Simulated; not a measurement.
Al (fcc), Σ19 (331) [1-10] symmetric tilt. One Zn atom replaces one Al atom in a bicrystal of 36 atoms (one solute to 36 Å² of one boundary, a high coverage); atoms relaxed, cell held. Energies count from the site farthest from both boundaries, which lies only 4.0 Å away; negative means that the solute is drawn to the site. The cell is neutral. k-points: Γ-centred 3×11×2 mesh; occupations: Fermi-Dirac, 0.10 eV; spin polarisation not allowed. Spin-orbit coupling is left out.

Sites tried, by distance from the nearest boundary plane (Å): 0.00, 0.00, 1.31, 1.85.

Problem. Does Zn segregate by PBE run with an electronic-structure code, and with what energy at each site?

Solution. 0.00 Å: 0.05 eV; 0.00 Å: 0.05 eV; 1.31 Å: -0.11 eV; 1.85 Å: -0.01 eV. The most favoured site tried binds it by 0.11 eV.
